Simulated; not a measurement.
Input and output of a self-consistent single point for FeO (Fm-3m, 2 atoms in the cell) (unnamed code)

Method: PBE, PAW files (plane waves; the unnamed code).

Input:

Unnamed-code input:
```yaml
crystal:
  lattice:
    - [0.000000, 2.131215, 2.131215]
    - [2.131215, 0.000000, 2.131215]
    - [2.131215, 2.131215, 0.000000]
  atoms:
    - { symbol: Fe, position_ang: [0.000000, 0.000000, 0.000000], spin: 4.0 }
    - { symbol: O, position_ang: [2.131215, 2.131215, 2.131215] }
kpoints:
  mp_grid:
    grid: [18, 18, 18]
hamiltonian:
  xc: pbe
  pseudopotentials:
    paw: { folder: ./paw }
    kind: paw
magnetization:
  spin_polarized: true
scf:
  occupations:
    method: fermi_dirac
    width: 0.1
output:
  forces: true
  eigenvalues: true
  stress: true
```

Output (repeated stretches shortened):

```
WARN basis.ecutwfc = 420 eV, the default
WARN dft: RAYON_NUM_THREADS=1 ignored (pool sized by the plan → 1); use --threads N
Pseudopotentials: kind: paw
Pseudopotential: Fe, paw, valence charge 16
Pseudopotential: O, paw, valence charge 6
Crystal: 2 atoms, lattice volume = 19.360 Å³
Basis set: ecut = 420 eV, 339 PW (Γ), exchange–correlation on 48×48×48 points (8 copies of the dense FFT grid, shifted against one another)
Bands: 17, of which v1, the nominal top of the filled ones, is band 11 counted from 1 (10 counted from 0)
Symmetry: 48 space group operations
Space group: Fm-3m (ITA 225), of the structure as read, at distance tolerance 2.7e-5 Å
Magnetic group: BNS 225.116 (UNI 1618), of the structure as read, at distance tolerance 2.7e-5 Å
k-points: 195 of 5832
Initial density: superposition of atomic densities (chi_scale 0.1, normalization cell, long waves kept (reshape's long-wave potential 0.00 eV rms))
Starting moments: Σ|m| = 4 μB on 1 of 2 sites
Initial wavefunctions: pseudopotential atomic-orbital guess
Eigensolver: davidson
Functional: x = pbe(κ = 0.804, μ = 0.2195149727645171), c = pbe(β = 0.06672455060314922)
SCF iter   1: F=—  HF=-5046.730038 eV  |F-HF|=—  |Δ(HF+E_count)|=         —  Δρ=8.09e-2 (↑6.50e-2 ↓8.09e-2)  dr2=2.81e0  dr2_m=1.27e-1  M=3.817 μB ∫|m|=3.817 μB  β_m=0.30  ethr=3.10e-3  ⟨swp⟩=4.1  Hψ=27337  notcnv=0
Mixer restart at iter 1: flushing history
all-band conjugate gradients solve this SCF's bands
preconditioner: auto → none
SCF iter   2: F=—  HF=-5046.884217 eV  |F-HF|=—  |Δ(HF+E_count)|=   1.54e-1  Δρ=3.92e-2 (↑3.92e-2 ↓3.44e-2)  dr2=5.07e-1  dr2_m=9.65e-2  M=3.974 μB ∫|m|=3.974 μB  β_m=0.39  ethr=3.10e-3  ⟨swp⟩=2.7  Hψ=14922  notcnv=0
SCF iter   3: F=—  HF=-5047.065477 eV  |F-HF|=—  |Δ(HF+E_count)|=   1.81e-1  Δρ=1.88e-2 (↑1.41e-2 ↓1.88e-2)  dr2=5.93e-2  dr2_m=2.77e-2  M=3.985 μB ∫|m|=3.987 μB  β_m=0.53  ethr=2.31e-3  ⟨swp⟩=2.1  Hψ=11630  notcnv=0
SCF iter   4: F=—  HF=-5047.111475 eV  |F-HF|=—  |Δ(HF+E_count)|=         —  Δρ=6.62e-3 (↑6.62e-3 ↓5.90e-3)  dr2=2.65e-3  dr2_m=5.99e-3  M=3.988 μB ∫|m|=3.995 μB  β_m=0.53  ethr=2.69e-4  ⟨swp⟩=2.3  Hψ=11811  notcnv=0
Mixer restart at iter 4: flushing history
SCF iter   5: F=—  HF=-5047.122609 eV  |F-HF|=—  |Δ(HF+E_count)|=   1.11e-2  Δρ=4.85e-3 (↑4.85e-3 ↓2.79e-3)  dr2=2.92e-3  dr2_m=1.55e-3  M=3.991 μB ∫|m|=3.999 μB  β_m=0.71  ethr=1.21e-5  ⟨swp⟩=2.2  Hψ=12679  notcnv=0
SCF iter   6: F=—  HF=-5047.128677 eV  |F-HF|=—  |Δ(HF+E_count)|=   6.07e-3  Δρ=2.29e-3 (↑1.78e-3 ↓2.29e-3)  dr2=1.06e-3  dr2_m=4.07e-4  M=3.991 μB ∫|m|=4.000 μB  β_m=0.71  ethr=1.21e-5  ⟨swp⟩=2.2  Hψ=12262  notcnv=0
SCF iter   7: F=—  HF=-5047.129064 eV  |F-HF|=—  |Δ(HF+E_count)|=   3.87e-4  Δρ=4.65e-4 (↑1.11e-4 ↓4.65e-4)  dr2=4.37e-5  dr2_m=7.35e-6  M=3.992 μB ∫|m|=4.002 μB  β_m=0.77  ethr=4.82e-6  ⟨swp⟩=2.3  Hψ=10786  notcnv=0
SCF iter   8: F=—  HF=-5047.129069 eV  |F-HF|=—  |Δ(HF+E_count)|=   5.11e-6  Δρ=2.18e-4 (↑2.18e-4 ↓3.42e-5)  dr2=7.69e-6  dr2_m=1.64e-6  M=3.992 μB ∫|m|=4.002 μB  β_m=0.69  ethr=1.99e-7  ⟨swp⟩=2.5  Hψ=10804  notcnv=0
SCF iter   9: F=—  HF=-5047.129067 eV  |F-HF|=—  |Δ(HF+E_count)|=   2.25e-6  Δρ=4.54e-5 (↑4.02e-5 ↓4.54e-5)  dr2=3.93e-7  dr2_m=1.83e-7  M=3.992 μB ∫|m|=4.002 μB  β_m=0.79  ethr=3.49e-8  ⟨swp⟩=2.1  Hψ=9613  notcnv=0
SCF iter  10: F=—  HF=-5047.129067 eV  |F-HF|=—  |Δ(HF+E_count)|=   4.88e-8  Δρ=8.22e-6 (↑4.50e-6 ↓8.22e-6)  dr2=2.33e-8  dr2_m=1.49e-9  M=3.992 μB ∫|m|=4.002 μB  β_m=0.89  ethr=1.78e-9  ⟨swp⟩=1.9  Hψ=8525  notcnv=0
SCF iter  11: F=-5047.129067 eV  HF=-5047.129067 eV  |F-HF|=1.21e-9  |Δ(HF+E_count)|=   9.92e-9  Δρ=2.14e-6 (↑6.59e-7 ↓2.14e-6)  dr2=1.47e-9  dr2_m=1.03e-10  M=3.992 μB ∫|m|=4.002 μB  ethr=1.06e-10  ⟨swp⟩=2.1  Hψ=19256  notcnv=0
SCF 1 converged in 11 iterations: F = -5047.129067 eV  dr2 = 1.47e-9
SCF converged after 11 iterations
Magnetization: 3.9917 μB (12.9959 up, 9.0041 down)
Absolute magnetization: 4.0020 μB (∫|ρ↑−ρ↓|, with the PAW one-centre terms)
Spin contamination: 0.0109 ħ² per cell (⟨S²⟩ above its minimum at these occupations)
Per-site moments (μB) at R_I (Å): [(3.4237624163367033, 0.8791261875), (0.3257331657884509, 0.8791261875)]
Free energy (F): -5047.129067 eV
Harris-Foulkes:  -5047.129067 eV  (|F-HF|=1.21e-9)
Internal energy: -5047.084276 eV  (E = F + TS)
E sigma→0 (E₀):  -5047.106672 eV
Entropy (-TS):   -0.044791 eV (-22.395 meV/atom)
Fermi energy:    15.182473 eV
--- Per-component energies (eV) ---
  E_band       = -255.500101
  E_kinetic    = 491.676457
  E_local      = -2599.499011  (includes V_loc(G=0)·N_el)
  E_nonlocal   = 351.343847
  E_hartree    = 1051.401761
  E_xc         = -179.343634
  E_vxc        = -229.672079  (∫ρ·V_xc dr)
  E_paw        = -1547.867305  (= ΣΔE_a)
  E_vpaw       = -372.152305  (= ΣTr[D̂ρ^β])
  E_aug_tail   = -0.000051  (compensation charges beyond the density's cutoff)
  E_ewald      = -2614.796340
  E_smearing   = -0.044791  (= −TS)
  E_closure    = -0.000000  (closes the sum)
  Σ components = -5047.129067   (vs F -5047.129067, Δ=0.00e0)
--- Forces (eV/Å), atoms counted from 1 ---
  atom   1  Fe    -0.00000000     0.00000000     0.00000000
  atom   2  O      0.00000000    -0.00000000     0.00000000
  max |Σ_I F_I| component: 1.95e-29 eV/Å
--- Stress (GPa, compression-positive) ---
        6.716026      -0.000000       0.000000
       -0.000000       6.716026       0.000000
       -0.000000       0.000000       6.716026
  P = ⅓ Tr σ = 6.7160 GPa (67.160 kbar)
  The stress holds the Pulay correction. Without it, at fixed plane waves, as pw.x and ABINIT print it: P = 6.1928 GPa
--- Band table (eV; the first three rows and the last of 390) ---
  k-point 0 ↑: bands = ["-74.6743", "-40.7083", "-40.7083", "-40.7083", "-5.8869", "11.1903", "11.1903", "11.1903", "11.2943", "11.2943", "11.2943", "11.5238", "11.5238", "15.3841", "30.5083", "32.4212", "32.4212"]
  k-point 1 ↑: bands = ["-74.6742", "-40.7102", "-40.7085", "-40.7085", "-5.8537", "10.7275", "10.7653", "10.7653", "11.3418", "11.3418", "11.5429", "11.9404", "11.9404", "15.6176", "29.9399", "32.3399", "32.3399"]
  k-point 2 ↑: bands = ["-74.6736", "-40.7155", "-40.7092", "-40.7092", "-5.7568", "10.0251", "10.2523", "10.2523", "11.4124", "11.4124", "11.7178", "12.4968", "12.4968", "16.2032", "28.8211", "32.0251", "32.0251"]
  k-point 194 ↓: bands = ["-70.5140", "-36.7006", "-36.6934", "-36.6770", "-3.9600", "8.6429", "9.0038", "9.4268", "14.8993", "15.3592", "16.0012", "16.3516", "17.0942", "24.1135", "24.9886", "25.3367", "28.3618"]
```

The run converged in 11 iterations.

The starting cell comes from a database of computed structures (which also holds hypothetical and non-ambient phases and stackings), without a prior relaxation at this level. The magnetic order is ferromagnetic, the only one that a cell with a single Fe atom can hold besides a non-magnetic state. Real FeO is antiferromagnetic at low temperature, which needs a larger cell, so this run does not describe its ground state. With a pressure of about 7 GPa the cell is away from its equilibrium volume at this level and in this magnetic order. The unnamed code's pressure includes its estimate of the finite-basis (Pulay) stress. Without the estimate this run gives 6.19 GPa.
